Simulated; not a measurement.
A periodic model of amorphous Ge12Sb12Te30Ag3:

```
CELL_PARAMETERS angstrom
     11.93962    -0.26596    -0.02789
     -0.26596    11.19537     0.43121
     -0.02789     0.43121    12.84080
ATOMIC_POSITIONS crystal
  Ge 0.04061 0.66241 0.72036
  Ge 0.11378 0.01520 0.79997
  Ge 0.18332 0.18841 0.55961
  Ge 0.89773 0.47592 0.90657
  Ge 0.32242 0.90664 0.24040
  Ge 0.47764 0.94332 0.92914
  Ge 0.34861 0.72080 0.84649
  Ge 0.99938 0.28426 0.37284
  Ge 0.97784 0.35922 0.66140
  Ge 0.75944 0.61955 0.80995
  Ge 0.07284 0.37208 0.83982
  Ge 0.64041 0.34095 0.58295
  Sb 0.50629 0.60525 0.59918
  Sb 0.03789 0.79550 0.06734
  Sb 0.01247 0.71254 0.40337
  Sb 0.84875 0.41513 0.11513
  Sb 0.96824 0.96469 0.38464
  Sb 0.69541 0.71384 0.01673
  Sb 0.34324 0.28661 0.12310
  Sb 0.74450 0.13781 0.38836
  Sb 0.62583 0.72888 0.34785
  Sb 0.69277 0.16771 0.06052
  Sb 0.42490 0.07039 0.48696
  Sb 0.12583 0.15437 0.10659
  Te 0.38755 0.97235 0.71844
  Te 0.46894 0.18574 0.96545
  Te 0.57331 0.78367 0.75324
  Te 0.64235 0.08766 0.59038
  Te 0.91759 0.81407 0.82758
  Te 0.18386 0.70541 0.24598
  Te 0.07878 0.40243 0.19159
  Te 0.84093 0.65488 0.19588
  Te 0.88611 0.99441 0.16923
  Te 0.36069 0.55687 0.04273
  Te 0.41983 0.81588 0.43827
  Te 0.50769 0.80013 0.12233
  Te 0.53494 0.14168 0.27635
  Te 0.96244 0.12158 0.61944
  Te 0.59371 0.46547 0.08499
  Te 0.13215 0.60456 0.96422
  Te 0.79065 0.39148 0.38118
  Te 0.98098 0.15882 0.91240
  Te 0.70765 0.98541 0.91314
  Te 0.44648 0.38539 0.47121
  Te 0.55124 0.42031 0.77994
  Te 0.12613 0.42449 0.50530
  Te 0.23260 0.95267 0.01041
  Te 0.20096 0.08190 0.32703
  Te 0.77193 0.81614 0.50055
  Te 0.75363 0.29426 0.83927
  Te 0.12569 0.83207 0.56648
  Te 0.84767 0.56160 0.61908
  Te 0.27236 0.20783 0.75763
  Te 0.29900 0.55497 0.70067
  Ag 0.28778 0.39005 0.90217
  Ag 0.56517 0.47147 0.29659
  Ag 0.66167 0.94672 0.22669
```

All values below come from PBE-D3(BJ), scalar-relativistic without spin-orbit coupling, PAW (unnamed code default set, large-core Te) (plane waves to 420 eV). Neutral PBE cell, which sets pressure and energy: sampling: a 2×2×2 Γ-centred mesh; Fermi-Dirac width 0.05 eV; collinear spin, started from a total moment of 1 μB.

Preparation: random packing, a CHGNet melt and quench, and a DFT relaxation. The hot cell started wider than the set density and was brought back towards it in steps. It is the lowest in DFT energy of 3 quenches. It is a model cell: composition and starting density were chosen by hand, and all elements were melted together. The geometry includes D3(BJ) dispersion. Its density started from a set value of 5.96 and ended at 6.28 g/cm³. The quench (nominally 76 K/ps over its main leg) was far faster than any real one, so the model tends to hold more defects than a real film. Values belong to this one cell and scatter from quench to quench. Volume and shape were free in the relaxation.

### Question
Give the pressure and the spacing of the highest filled and lowest empty levels.

### Answer

- Pressure on a 2×2×2 Γ-centred mesh: 0.15 GPa
- Largest force and stress component on that mesh (the relaxation ran on one k-point at (1/4, 1/4, 1/4)): 0.28 eV/Å and 0.3 GPa
- Gap on a 2×2×2 Γ-centred mesh (PBE): within the smearing (under twice its width)
- Net moment: 0.00 μB

The levels at the Fermi energy are partly filled. This cell holds an odd number of electrons (585 treated as valence), so without a net moment one band has to stay half filled: the closed gap follows from the cell's composition. A closed spacing in one fast-quenched cell at PBE doesn't show the material to be a metal.

Neighbours within Ge-Ge 2.82 Å, Ge-Sb 3.11 Å, Ge-Te 3.02 Å, Ge-Ag 3.18 Å, Sb-Sb 3.12 Å, Sb-Te 3.42 Å, Sb-Ag 3.41 Å, Te-Te 3.31 Å, Te-Ag 3.40 Å, Ag-Ag 3.48 Å count as bonded.
